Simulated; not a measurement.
Data:

```
SrO
1.0
    0.00000     2.58634     2.45315
    2.58634     0.00000     2.45315
    2.58634     2.58634     0.00000
Sr O
1 1
Direct
  0.00000   0.00000   0.00000
  0.50000   0.50000   0.50000
```

The numbers are results of PBE, rigid bands (plane waves, PAW, scalar-relativistic), not measurements. Condition of this run: uniaxial stress along [001] of 9 GPa (compression positive) (the target of the relaxation). Geometry: cell and atoms relaxed with PBEsol, then loaded as said.

Problem. What conductivity effective mass do dilute holes have at 300 K?

Solution. 5.7 (x), 5.7 (y), 0.38 (z) mₑ.

Problem. Predict the electron conductivity mass (n e² τ/σ) at 300 K, by direction if it differs.

Solution. 0.40 (x), 0.40 (y), 1.20 (z) mₑ.

Problem. And the band gap?

Solution. 3.00 eV at this level; semilocal functionals usually fall short of the measured gap.

Rigid bands, one relaxation time for all states, no polarons. Spin-orbit coupling is left out; where it splits the top of the valence band it changes the hole mass and lowers the gap by about a third of the splitting. Geometry: cell and atoms relaxed with PBEsol.
